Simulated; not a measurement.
A computed series for BN: point defects

The reference is a 24-atom supercell of BN in the h-BN type structure (space group P6_3/mmc, No. 194; a = 2.500 Å, c = 6.412 Å; layered, stacked along the Cartesian z axis) at its relaxed geometry.

One neutral defect a cell, atoms relaxed at fixed cell.

Calculations: unnamed code, PBEsol-D3(BJ), PAW, cutoff 420 eV, no SOC.

```json
[
 {"case": "perfect supercell", "largest displacement of a host atom from its site in the perfect cell": "–", "gap of the supercell": "4.08 eV", "pressure": "0.0 GPa"},
 {"case": "N vacancy, symmetric start", "largest displacement of a host atom from its site in the perfect cell": "0.20 Å", "gap of the supercell": "zero", "pressure": "-7.2 GPa"},
 {"case": "H interstitial (started 1.93 Å from the nearest host atom)", "largest displacement of a host atom from its site in the perfect cell": "0.77 Å", "gap of the supercell": "zero", "pressure": "1.5 GPa"},
 {"case": "Al on a B site", "largest displacement of a host atom from its site in the perfect cell": "___", "gap of the supercell": "___", "pressure": "___"}
]
```

Question: Some entries are withheld; estimate them.

Answer: 
- Al on a B site, largest displacement of a host atom from its site in the perfect cell: 0.50 Å
- Al on a B site, gap of the supercell: 3.06 eV
- Al on a B site, pressure: 7.6 GPa

The magnetic state is the one reached from the starting moments; the real material's order can differ, and small cells can't hold many antiferromagnetic ones. In so small a cell the defect repeats every few ångströms: this is an ordered compound, not a dilute defect. The mesh was chosen for an insulator and is coarse for the two gapless cases. Both hold an odd number of electrons and ended without a moment, so a band is left half filled and the gap is zero; an isolated defect of this kind would hold an unpaired electron. With the H interstitial, a BN layer slid sideways almost as a whole, so the 0.77 Å is mostly a change of stacking and not a local distortion. Defects with a symmetric start kept the site's symmetry and may sit on a saddle; the others started slightly shaken. Seeded moments were not kept for N vacancy, H interstitial (started 1.93 Å from the nearest host atom) and Al on a B site.
